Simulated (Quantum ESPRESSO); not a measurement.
Quantum ESPRESSO 7.5, DFT, PBE, plane waves, SSSP 1.1.2 efficiency PBE: Al(111) slab of 5 layers, 1x1 (Al5), unrelaxed, 5 atoms. Basis and mesh were picked for this test and aren't claimed converged.

| Property | Result |
|---|---|
| cell | 2.86, 2.86, 23.35 Å; 90, 90, 60° |
| task | scf |
| k mesh | 18×18×1 |
| ecutwfc | 45 Ry |
| ecutrho | 360 Ry |
| occupations | smearing |
| smearing | mv |
| degauss | 0.02 Ry |
| conv_thr | 5e-09 Ry |
| tprnfor | true |
| tstress | false |
| diagonalization | david (default) |
| mixing_mode | plain (default) |
| mixing_beta | 0.7 (default) |
| mixing_ndim | 8 (default) |
| k-points computed | 37 |
| bands | 12 |
| electrons | 15 |
| G-vectors of the density | 129135 |
| FFT grid | 36×36×270 |
| symmetry operations | 12 |

Machine: one whole node, AMD EPYC (Zen 5), 96 cores on 1 socket, no SMT, 12 L3 cache groups.

Each time is the median wall time of two to five repeats, run one at a time on the otherwise empty machine; start-up is included. Processes are pinned to neighbouring cores unless said otherwise. Build: conda-forge: Open MPI 5.0, OpenMP, OpenBLAS 0.3.34 (pthreads), FFTW, ScaLAPACK, ELPA. Other compilers and libraries give other times. Scratch files lie in a memory file system.

All on 96 ranks. The candidates, on 96 cores each, agree within 1.0 meV/atom in energy, 10 meV/Å in forces (largest component):
A. -nk 4
B. -nk 6
C. -nk 16
D. -nk 1
E. -nk 2
F. -nk 8

Task: Pick the fastest of these ways to run it.

Result: B, F and A, at 3.0 s to 3.2 s, too close to call a clear winner. At the other end D takes 2.0× as long.

```json
[
 {"candidate": "B", "wall time": "3.0 s", "repeats": "3 runs within 2 %", "SCF iterations": "13"},
 {"candidate": "F", "wall time": "3.2 s", "repeats": "3 runs within 14 %", "SCF iterations": "14"},
 {"candidate": "A", "wall time": "3.2 s", "repeats": "3 runs within 4 %", "SCF iterations": "13"},
 {"candidate": "C", "wall time": "4.1 s", "repeats": "3 runs within 15 %", "SCF iterations": "14"},
 {"candidate": "E", "wall time": "4.6 s", "repeats": "3 runs within 14 %", "SCF iterations": "15"},
 {"candidate": "D", "wall time": "5.8 s", "repeats": "3 runs within 15 %", "SCF iterations": "13"}
]
```

From the slowest to the fastest: The largest move is in FFTs of H·ψ (vloc_psi): 1.6 s to 0.34 s. Launch, exit and the like take 0.82 s of the 3.0 s.
